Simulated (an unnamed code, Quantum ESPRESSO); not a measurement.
Rutile VO2 (high-temperature phase), the same level in two programs: PBE in the unnamed code (PAW), and PBE in Quantum ESPRESSO (norm-conserving pseudopotentials).

| quantity and level | first program | second program |
|---|---|---|
| volume per atom, PBE | 9.94 Å³/atom (unnamed code) | [?] |
| magnetic moment on each V site, PBE | 0.83 μB (unnamed code) | 0.84 μB (Quantum ESPRESSO) |

**Question.** Fill in the missing entries.

**Answer.** 
- volume per atom, PBE, second program: 9.91 Å³/atom (Quantum ESPRESSO)

Second less first, from the printed values: volume per atom (PBE) -0.3 %, magnetic moment on each V site (PBE) +0.01 μB. The programs can differ in pseudopotentials, cutoffs and meshes.

unnamed code, first row: plane-wave cutoff 520 eV, 12×12×20 k mesh (along the axes of the cell as run), Fermi–Dirac smearing 0.05 eV, spin-polarised with parallel moments, scalar-relativistic PAW data made under PBE.

Quantum ESPRESSO, first row: plane-wave cutoff 1143 eV, 6×6×10 k mesh (along the axes of the cell as run), Fermi–Dirac smearing 0.05 eV, ferromagnetic start, spin-polarised with parallel moments.

Caveats: symmetry holds this phase in the static calculation, where it need not be a minimum (PBE); the ferromagnetic order is the lowest of those run (also non-magnetic in both programs, and antiferromagnetic in the unnamed code), while the real high-temperature phase is a paramagnetic metal (PBE); the relaxation could not lower the start's symmetry, so the cell can be a saddle point above a distorted one (PBE). The unnamed code's density-functional and Hartree–Fock values are scalar-relativistic unless marked +SOC, with PAW data made under PBE.
